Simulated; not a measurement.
Pressure series in GaCuSe2

Consider GaCuSe2 in the chalcopyrite structure (space group I-42d, No. 122).

GaCuSe2 is taken in the tetragonal space group I-42d (No. 122), the chalcopyrite structure, Pearson symbol tI16. Lattice parameters: a = b = 5.6078 Å, c = 11.0965 Å, α = β = γ = 90.00°. Cu on 4a has 4 Se at 2.408 Å (tetrahedral). Ga on 4b sees 4 Se at 2.432 Å (tetrahedral). Se on 8d has 2 Cu at 2.408 Å and 2 Ga at 2.432 Å (tetrahedral). (Neighbours: up to the widest gap in distance over summed covalent radii, below 1.35, at either atom; cation-cation and far metal-metal contacts left out.)
(The calculation used a cell of 8 atoms; values per cell refer to that cell.)

Cell and atoms are relaxed at each pressure.

Computed with r2SCAN, scalar-relativistic without spin-orbit coupling, earlier PAW set.

Candidates:
(a) pressure 18 GPa
(b) pressure 45 GPa
(c) pressure 9 GPa
(d) pressure 4.2 GPa
(e) pressure 30 GPa

For the base:

The width of the top valence band is 0.93 eV.

Problem. Order them by width of the top valence band, highest first.

Solution. (b) pressure 45 GPa (1.85 eV), (e) pressure 30 GPa (1.58 eV), (a) pressure 18 GPa (1.36 eV), (c) pressure 9 GPa (1.17 eV), (d) pressure 4.2 GPa (1.05 eV)

Load acts through the strain it causes; cell and atoms are relaxed under it. Whether these cells are dynamically stable was not tested. Competing high-pressure phases were not computed. The final runs are not spin-polarised.
